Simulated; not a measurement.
Base system: Ni$_{3}$Si in the Cu3Au type structure (space group Pm-3m, No. 221; a = 3.462 Å; not spin-polarised; relaxed with 0.1 eV smearing). Axes: x, y, z lie along the cube axes.

All numbers come from PBEsol, PAW, 420 eV (spin-orbit coupling left out).

For the base:

| Item | Value |
|---|---|
| Pressure | 0.0 GPa |

The change: tensile biaxial strain of 0.92 % in the plane normal to [001], as in epitaxy on a mismatched substrate; the out-of-plane cell vector and the atoms relax.

### Question
Estimate the effect on the energy relative to the base, pressure and ratio −ε⊥/ε∥.

### Answer
The energy grows by 1.9 meV/atom; the pressure (mean of the normal stresses, compression positive) goes from zero to -2.1 GPa; the ratio −ε⊥/ε∥ amounts to 1.02.

No phonon test of stability was made. Seeded moments were not kept for the base. All final runs are without spin polarisation.
